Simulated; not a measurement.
Consider a 16-atom cell of (Ga,In)(As,P) started in the zinc blende structure, site fractions Ga 0.875, In 0.125, As 0.500, P 0.500, short-range order -0.14 among the nearest mixed sites (0 is random, a negative value favours unlike neighbours), space group Imm2 at the end, an ordered arrangement that its symmetry holds. Its start:

```
CELL_PARAMETERS angstrom
     -0.00065     5.68204     5.67460
      5.67396     0.00000     5.67396
      5.67460     5.68204    -0.00065
ATOMIC_POSITIONS crystal
  Ga 0.99352 0.00648 0.99352
  Ga 0.00850 0.98877 0.50767
  Ga 0.99157 0.50843 0.99157
  Ga 0.00850 0.49506 0.50767
  Ga 0.50767 0.98877 0.00850
  In 0.49290 0.00710 0.49290
  Ga 0.50767 0.49506 0.00850
  Ga 0.49017 0.50983 0.49017
  As 0.12487 0.12586 0.12487
  P  0.10657 0.13122 0.63099
  As 0.12487 0.62439 0.12487
  P  0.12501 0.62469 0.62562
  P  0.63099 0.13122 0.10657
  As 0.63078 0.13157 0.63078
  P  0.62562 0.62469 0.12501
  As 0.63078 0.60687 0.63078
```

The mixing enthalpy is taken against the end members in the zinc blende type, relaxed in the same cell and mesh.

Levels used, each named beside its values: PBE (plane waves to 420 eV, PAW); HSE06 (plane waves to 420 eV, PAW). Geometries and values that name no level are of the first. Scalar-relativistic, without spin–orbit coupling; PBE gaps are too small against experiment. Its k-point mesh 4×4×4, Fermi–Dirac width 0.01 eV. HSE06 ran on meshes of its own (3×3×3); its edges and gaps are taken over the mesh and over extra points off it, mostly where PBE has its edges.

```json
[
 {"end member": "GaAs", "weight": "0.438", "volume per atom (Å³)": "23.70", "PBE gap (eV)": "0.16"},
 {"end member": "GaP", "weight": "0.438", "volume per atom (Å³)": "20.88", "PBE gap (eV)": "1.57"},
 {"end member": "InAs", "weight": "0.062", "volume per atom (Å³)": "29.65", "PBE gap (eV)": "0.00"},
 {"end member": "InP", "weight": "0.062", "volume per atom (Å³)": "26.46", "PBE gap (eV)": "0.44"}
]
```

Predict the alloy's volume, bond lengths, mixing enthalpy and gap.


- volume per atom = 22.89 Å³
- As–Ga bonds (within 1.22 times the sum of covalent radii) = 2.477 Å on average, from 2.459 to 2.490 (14)
- Ga–P bonds (within 1.22 times the sum of covalent radii) = 2.416 Å on average, from 2.392 to 2.433 (14)
- As–In bonds (within 1.22 times the sum of covalent radii) = 2.583 Å on average, from 2.583 to 2.583 (2)
- In–P bonds (within 1.22 times the sum of covalent radii) = 2.533 Å on average, from 2.533 to 2.533 (2)
- mixing enthalpy per site of the first mixed sublattice = 46 meV
- departure of the mean lattice parameter from Vegard's line = under 0.15 %, inside the noise of the relaxations
- PBE gap over the mesh and listed points off it = 0.52 eV
- HSE06 gap (3×3×3 mesh) = 1.35 eV
